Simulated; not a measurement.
A periodic model of amorphous Si16O36 on diamond (111): Atoms 1 to 120 are the crystal's; the lateral cell is the crystal's, and c was relaxed.

```
CELL_PARAMETERS angstrom
      7.57640     0.00000     0.00000
      0.00000     8.74847     0.00000
      0.00000     0.00000    22.49926
ATOMIC_POSITIONS crystal
  C  0.15679 0.08057 0.01931
  C  0.98403 0.32823 0.01172
  C  0.15874 0.57813 0.01729
  C  0.98914 0.82885 0.01772
  C  0.49234 0.07880 0.02128
  C  0.32990 0.32783 0.00858
  C  0.49619 0.58026 0.01103
  C  0.31591 0.83146 0.00991
  C  0.82049 0.08449 0.01352
  C  0.66902 0.32838 0.01713
  C  0.82578 0.57565 0.01299
  C  0.65509 0.82383 0.00974
  C  0.99109 0.99593 0.03215
  C  0.15710 0.24673 0.02983
  C  0.99318 0.49377 0.03407
  C  0.15502 0.74526 0.03435
  C  0.32311 0.99877 0.03253
  C  0.49662 0.24535 0.03335
  C  0.32776 0.49572 0.03143
  C  0.48873 0.74581 0.03407
  C  0.65706 0.99379 0.03351
  C  0.82751 0.24609 0.04192
  C  0.66062 0.49465 0.03773
  C  0.82469 0.74500 0.03355
  C  0.99286 0.99670 0.10521
  C  0.16034 0.24748 0.10397
  C  0.99287 0.49608 0.10458
  C  0.15950 0.74625 0.10485
  C  0.32655 0.99721 0.10583
  C  0.49446 0.24629 0.10518
  C  0.32804 0.49588 0.10344
  C  0.49077 0.74702 0.10361
  C  0.65974 0.99421 0.10487
  C  0.82842 0.24566 0.10763
  C  0.66024 0.49719 0.10559
  C  0.82511 0.74504 0.10427
  C  0.99555 0.16325 0.12813
  C  0.16103 0.41364 0.12640
  C  0.99297 0.66286 0.12712
  C  0.15967 0.91336 0.12715
  C  0.32691 0.16418 0.12675
  C  0.49384 0.41352 0.12725
  C  0.32658 0.66289 0.12684
  C  0.49299 0.91288 0.12727
  C  0.66036 0.16202 0.12807
  C  0.82749 0.41363 0.12871
  C  0.65872 0.66378 0.12737
  C  0.82658 0.91199 0.12699
  C  0.99643 0.16366 0.19681
  C  0.16200 0.41409 0.19603
  C  0.99436 0.66391 0.19606
  C  0.16144 0.91411 0.19655
  C  0.32811 0.16440 0.19641
  C  0.49452 0.41402 0.19642
  C  0.32785 0.66385 0.19618
  C  0.49395 0.91382 0.19650
  C  0.66080 0.16322 0.19662
  C  0.82848 0.41450 0.19678
  C  0.66043 0.66460 0.19625
  C  0.82775 0.91358 0.19630
  C  0.16270 0.08087 0.21945
  C  0.99612 0.33102 0.21927
  C  0.16169 0.58095 0.21894
  C  0.99480 0.83057 0.21889
  C  0.49445 0.08070 0.21924
  C  0.32849 0.33118 0.21916
  C  0.49463 0.58120 0.21925
  C  0.32801 0.83082 0.21943
  C  0.82855 0.08060 0.21907
  C  0.66150 0.33081 0.21911
  C  0.82792 0.58126 0.21901
  C  0.66086 0.83073 0.21926
  C  0.16397 0.08162 0.28847
  C  0.99705 0.33165 0.28810
  C  0.16262 0.58181 0.28808
  C  0.99580 0.83157 0.28775
  C  0.49574 0.08156 0.28812
  C  0.32998 0.33186 0.28852
  C  0.49595 0.58201 0.28861
  C  0.32898 0.83196 0.28876
  C  0.82947 0.08164 0.28773
  C  0.66267 0.33159 0.28782
  C  0.82894 0.58177 0.28764
  C  0.66169 0.83163 0.28828
  C  0.99672 0.99844 0.30984
  C  0.16448 0.24814 0.31096
  C  0.99559 0.49886 0.31028
  C  0.16225 0.74877 0.31114
  C  0.33082 0.99919 0.31199
  C  0.49695 0.24791 0.31082
  C  0.32971 0.49910 0.31086
  C  0.49490 0.74908 0.31175
  C  0.66222 0.99864 0.31046
  C  0.82976 0.24922 0.31019
  C  0.66374 0.49810 0.31022
  C  0.82912 0.74817 0.31004
  C  0.99682 0.00018 0.38002
  C  0.16436 0.24969 0.38329
  C  0.99846 0.49823 0.37970
  C  0.16309 0.74977 0.38010
  C  0.33270 0.00046 0.38180
  C  0.49961 0.25075 0.38070
  C  0.33055 0.49840 0.38282
  C  0.49735 0.74875 0.38279
  C  0.66657 0.99847 0.37968
  C  0.83377 0.24898 0.37936
  C  0.66365 0.49946 0.38177
  C  0.82868 0.74939 0.38101
  C  0.99803 0.16549 0.39671
  C  0.16398 0.41604 0.39763
  C  0.99616 0.66482 0.40138
  C  0.16415 0.91884 0.40281
  C  0.33460 0.16868 0.40568
  C  0.49812 0.41640 0.39754
  C  0.32678 0.66705 0.40574
  C  0.50117 0.91658 0.40512
  C  0.67006 0.16594 0.40223
  C  0.83318 0.41481 0.40318
  C  0.66340 0.66532 0.39784
  C  0.83187 0.91581 0.39635
  Si 0.15929 0.78044 0.50618
  Si 0.47230 0.05636 0.84416
  Si 0.90298 0.53181 0.51342
  Si 0.58906 0.61016 0.93055
  Si 0.28355 0.56877 0.84627
  Si 0.23733 0.44018 0.71350
  Si 0.65684 0.04749 0.63144
  Si 0.83886 0.76220 0.58894
  Si 0.98290 0.17365 0.70942
  Si 0.38326 0.32109 0.92470
  Si 0.14430 0.62251 0.60928
  Si 0.80547 0.31518 0.94217
  Si 0.52022 0.09204 0.49903
  Si 0.18741 0.86351 0.88350
  Si 0.36723 0.14047 0.71687
  Si 0.87812 0.10415 0.84579
  O  0.34951 0.90665 0.83874
  O  0.26755 0.56596 0.66206
  O  0.91181 0.12479 0.77423
  O  0.27688 0.52128 0.77687
  O  0.41479 0.15814 0.78702
  O  0.26198 0.74116 0.56960
  O  0.58024 0.39647 0.90980
  O  0.56105 0.11314 0.56940
  O  0.97184 0.84850 0.54398
  O  0.16880 0.07782 0.69995
  O  0.23959 0.41751 0.88684
  O  0.31587 0.66962 0.46756
  O  0.64689 0.80086 0.94744
  O  0.06616 0.49359 0.55895
  O  0.02830 0.98670 0.87439
  O  0.68129 0.02469 0.84632
  O  0.96521 0.68999 0.64115
  O  0.81156 0.55231 0.94839
  O  0.47725 0.63708 0.86804
  O  0.88012 0.28004 0.87294
  O  0.74903 0.61684 0.55115
  O  0.83976 0.40628 0.46628
  O  0.69139 0.86916 0.61719
  O  0.29370 0.83918 0.94786
  O  0.38670 0.31597 0.69446
  O  0.39923 0.14353 0.90474
  O  0.51345 0.91761 0.46921
  O  0.15565 0.93318 0.46448
  O  0.51125 0.03698 0.68349
  O  0.04169 0.35633 0.70968
  O  0.99330 0.66421 0.46582
  O  0.83437 0.13770 0.65647
  O  0.12807 0.69347 0.86088
  O  0.34503 0.18076 0.46983
  O  0.80358 0.11399 0.95321
  O  0.68857 0.16538 0.46439
```

Method: PBE, scalar-relativistic without spin-orbit coupling (plane waves to 420 eV, PAW).

The film was packed at random, melted and quenched on the CHGNet potential while the crystal's atoms were held, annealed with the faces free, and all was then relaxed with DFT. O atoms were pushed apart under 1.9 Å during the dynamics, to hinder bonds among them. The hot cell started wider than the set density and was brought back towards it in steps. It is the lowest in DFT energy of 5 quenches. It is a model cell: composition and starting density were chosen by hand. No dispersion term was used.

Cut-offs for bonds: C-C 1.78 Å, C-Si 2.19 Å, C-O 1.70 Å, Si-Si 2.60 Å, Si-O 2.22 Å, O-O 1.58 Å. Two cations that share two anions don't count as bonded, nor two that share one unless they lie closer than C-C 1.63 Å, C-Si 2.00 Å, Si-Si 2.38 Å.

**Question.** Which bonds join crystal and film, and how many per nm² of interface (two interfaces a cell)?

**Answer.** C-O: 11 (8.3 per nm²), C-Si: 4 (3.0 per nm²).

**Question.** Give the coordination and bond lengths of the film's atoms.

**Answer.** 
| Item | Value |
|---|---|
| Mean coordination of Si | 4.25 (13 with 4, 2 with 5, 1 with 6) |
| Mean coordination of O | 2.08 (33 with 2, 3 with 3) |
| Mean Si-O bond | 1.671 Å (spread 0.090 Å, 64 counted) |
| Bond angle at Si | mean 108.1°, spread 16.5° |
| Bond angle at O | mean 126.2°, spread 17.3° |

**Question.** How many Si atoms have 0, 1, 2, 3 and 4 or more oxygen neighbours?

**Answer.** 3: 1, 4: 14, 5: 1.
